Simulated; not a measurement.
zinc blende ZnSe, (001) cell, strained to ZnS +2.0% (held in plane at the lattice of ZnS strained by +2 %): strain -3.14 and -3.14 % in plane, +3.48 % along the normal after relaxing.

```
CELL_PARAMETERS angstrom
      3.92628     0.00000     0.00000
      0.00000     3.92628     0.00000
      0.00000     0.00000     5.93262
ATOMIC_POSITIONS crystal
  Zn 0.00000 0.00000 0.00000
  Se 0.50000 0.00000 0.25000
  Zn 0.50000 0.50000 0.50000
  Se 0.00000 0.50000 0.75000
```

Methods: PBE (plane waves to 420 eV, PAW); PBE with spin-orbit coupling (plane waves to 420 eV, PAW); HSE06 (plane waves to 420 eV, PAW); HSE06 with spin-orbit coupling (plane waves to 420 eV, PAW). Geometries and values that name no level are of the first. Values not marked SOC have no spin–orbit coupling; PBE gaps are too small against experiment. Its k-point mesh 8×8×5, Fermi–Dirac width 0.01 eV. HSE06 ran on meshes of its own (5×5×4, 4×4×3); its edges and gaps are taken over the mesh and over extra points off it, mostly where PBE has its edges.

All levels ran on one geometry.

```
level       mesh  gap (eV)  valence edge over the mean potential (eV)  conduction edge (eV)
---------  -----  --------  -----------------------------------------  --------------------
PBE        8×8×5      1.16                                       1.70                  2.86
HSE06      5×5×4      2.27                                       1.07                  3.34
PBE+SOC    8×8×5      1.03                                       1.83                  2.87
HSE06+SOC  4×4×3      2.14                                       1.21                  3.35
```
